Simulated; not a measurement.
# A computed series for hypothetical CdI2 type HfH2: thickness series

The parent structure is HfH₂ in the CdI2 type structure (space group P-3m1, No. 164; a hypothetical phase, not in the database extracts checked; layered, stacked along the Cartesian z axis).

HfH₂ is modelled in the trigonal space group P-3m1 (No. 164), the CdI2 type structure, Pearson symbol hP3. Lattice parameters: a = b = 3.066 Å, c = 4.389 Å, α = β = 90.00°, γ = 120.00°. Hf on 1a is surrounded by 6 H at 2.023 Å (octahedral). H on 2d sees 3 Hf at 2.023 Å (trigonal pyramidal). (Neighbours: up to the widest gap in distance over summed covalent radii, below 1.35, at either atom; cation-cation and far metal-metal contacts left out.)

Free-standing slabs (3 atom(s) a layer) normal to the stacking axis with 15 Å of vacuum; in-plane cell relaxed.

Level of theory: r2SCAN+rVV10 (plane waves to 500 eV, PAW, spin-orbit coupling left out).

Notes on the quantities. excess energy per area of both faces: slab less bulk energy over the cell's area: twice a surface energy; uncertain by up to 0.2 J/m².

| change | in-plane lattice parameter a | excess energy per area of both faces | thickness between the outermost nuclei |
|---|---|---|---|
| base | 3.066 Å | – | – |
| 1 layer | 2.999 Å | [?] | 2.23 Å |
| 2 layers | 3.019 Å | 0.5 J/m² | [?] |
| 3 layers | 3.047 Å | 0.5 J/m² | 10.96 Å |
| 4 layers | 3.047 Å | 0.5 J/m² | 15.48 Å |

Question: What belongs in the blanks?

Answer: 
- 1 layer, excess energy per area of both faces: 0.4 J/m²
- 2 layers, thickness between the outermost nuclei: 6.84 Å

The excess energy carries the mismatch between the slab's and the bulk's meshes. Spin-orbit coupling, missing from the scalar runs, can matter with Hf. Stability against distortions was not tested. The final runs are not spin-polarised.

The program is a first-principles code.
